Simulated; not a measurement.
System: SrSnO3 (Pm-3m, No. 221, 5 atoms in the cell; start mp-546973; a measured phase of this formula has another space group). Method: LDA (PAW).

Settings: plane-wave cutoff 500 eV, 10×10×10 k mesh, gaussian smearing 0.02 eV, scalar-relativistic PAW data made under PBE.

Cell (relaxed at this level):

```cif
data_O3SnSr
_chemical_formula_sum 'Sr1 Sn1 O3'
_space_group_name_H-M_alt 'Pm-3m'
_space_group_IT_number 221
_space_group_name_Hall '-P 4 2 3'
_cell_length_a 4.01898
_cell_length_b 4.01898
_cell_length_c 4.01898
_cell_angle_alpha 90.000
_cell_angle_beta 90.000
_cell_angle_gamma 90.000
loop_
_atom_site_label
_atom_site_type_symbol
_atom_site_symmetry_multiplicity
_atom_site_Wyckoff_symbol
_atom_site_fract_x
_atom_site_fract_y
_atom_site_fract_z
_atom_site_occupancy
Sr1 Sr 1 b 0.50000 0.50000 0.50000 1
Sn1 Sn 1 a 0.00000 0.00000 0.00000 1
O1 O 3 d 0.00000 0.00000 0.50000 1
```

Q: Predict the band gap.

A: 
- band gap: 1.69 eV (on the SCF k mesh)

Note: the relaxation could not lower the start's symmetry, so the cell can be a saddle point above a distorted one.

Spin–orbit coupling is not included.

The computed numbers hold no vibrational or temperature effects.

Cost on a shared machine: about 30 core-seconds (a rough figure).

A start named mp-… is a Materials Project structure, which need not be a measured phase.
